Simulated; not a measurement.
The parent structure is FeNi3 in the Cu3Au type structure (space group Pm-3m, No. 221; a = 3.5449 Å; ferromagnetic; relaxed with 0.1 eV smearing). Axes: x, y, z lie along the cube axes.

(Cell as relaxed with PBE.)

Levels (PAW): PBE (420 eV, scalar-relativistic without spin-orbit coupling); r2SCAN (500 eV, scalar-relativistic without spin-orbit coupling).

Each level relaxes its own structure.

| base | PBE | r2SCAN |
|---|---|---|
| volume per atom | 11.14 Å³ | 10.85 Å³ |
| lattice parameter a | 3.545 Å | 3.514 Å |
| band gap | zero | zero |
| largest site moment | 2.90 μB | 3.18 μB |

Now apply this change: uniaxial strain ε_yy = −1.01 %, all other strain components held at zero, atoms relaxed at fixed cell.

```csv
quantity,PBE,r2SCAN
"stress (xx, yy, zz, yz, xz, xy; compression positive)","(1.6, 2.9, 1.6, 0.0, 0.0, 0.0) GPa","(1.8, 3.1, 1.8, 0.0, 0.0, 0.0) GPa"
shortest interatomic distance,2.494 Å,2.472 Å
```

PBE's shortest interatomic distance lies 0.022 Å above r2SCAN's (0.9 %). Neither level is exact; r2SCAN is the comparison here, not a measurement.

The magnetic state is the one reached from the starting moments; the real material's order can differ, and small cells can't hold many antiferromagnetic ones. No phonon test of stability was made.
